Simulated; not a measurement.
Consider the following.

```
Mg2NbN3
1.0
    4.65811    -3.07189     0.03638
    4.63045     3.02936     0.03024
   -2.55462     0.00682     5.08436
Mg Nb N
4 2 6
Direct
  0.91338   0.75617   0.42218
  0.08662   0.24383   0.57782
  0.24290   0.08658   0.07659
  0.75710   0.91342   0.92341
  0.58809   0.41194   0.74994
  0.41191   0.58806   0.25006
  0.90177   0.09829   0.75043
  0.09823   0.90171   0.24957
  0.58975   0.72467   0.07226
  0.41025   0.27533   0.92774
  0.27621   0.41054   0.42872
  0.72379   0.58946   0.57128
```

No spin polarisation.

Level of theory: PBEsol (plane waves to 420 eV, PAW, scalar-relativistic without spin-orbit coupling). Γ-centred 6×6×5 mesh, Fermi–Dirac width 0.05 eV.

**Question.** Predict the valence-band top at Γ, gap character and pressure.

**Answer.** The valence-band top at Γ (three highest levels, from the VBM) is 0.00, -0.41, -0.57 eV and the gap character comes out as indirect, Γ → R–Γ (50 % along). The pressure (mean of the normal stresses, compression positive) is 1.83 GPa.

The cells carry an imposed strain or load. No phonon test of stability was made. The cell was made from Mg2NbN3 (space group C2/c, No. 15; a cell from a computed database, its experimental status unchecked) by this change: strain tensor (xx, yy, zz, yz, xz, xy) = (−1.71, −0.72, +1.31, −0.10, +0.71, −0.45) %.

The program is a first-principles code.
